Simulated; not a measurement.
Consider PbSe in the rock salt structure (space group Fm-3m, No. 225; a = 6.2178 Å). Axes: x, y, z lie along the cube axes.

Calculations: PBE (plane waves to 420 eV, PAW, scalar-relativistic without spin-orbit coupling).

Modification: biaxial strain +0.42 %, plane normal [111], relaxed out of plane (Cartesian); in-plane vectors clamped, the third vector and the atoms free.

What does the calculation give for the out-of-plane strain after the change?

The out-of-plane strain amounts to -0.44 %.

No phonon test of stability was made.

The program is a first-principles code.
